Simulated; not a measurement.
Spinel CdAl2O4, treated with PBE (PAW).

Numerical settings: plane-wave cutoff 520 eV, 8×8×8 k mesh, Fermi–Dirac smearing 0.01 eV, scalar-relativistic PAW data made under PBE.

Cell (relaxed at this level):

Al₂CdO₄ is taken in the cubic space group Fd-3m, origin choice 1 (No. 227), the spinel structure, Pearson symbol cF56. Lattice parameters: a = 8.465 Å, b = 8.465 Å, c = 8.465 Å, α = 90.00°, β = 90.00°, γ = 90.00°. Al on 16c is coordinated by 6 O at 1.960 Å (octahedral). Cd on 8b is coordinated by 4 O at 2.129 Å (tetrahedral). O on 32e is coordinated by 3 Al at 1.960 Å and 1 Cd at 2.129 Å (tetrahedral). (Neighbours: up to the widest gap in distance over summed covalent radii, below 1.35, at either atom; cation-cation and far metal-metal contacts left out.)
(The calculation used a cell of 14 atoms; values per cell refer to that cell.)

Question: Estimate the band gap that the calculation returns.

Answer: 
* **band gap**: 2.69 eV

Spin–orbit coupling is not included.

Computed values are for the static lattice.

Computing time: about 3 core-minutes (a rough figure).
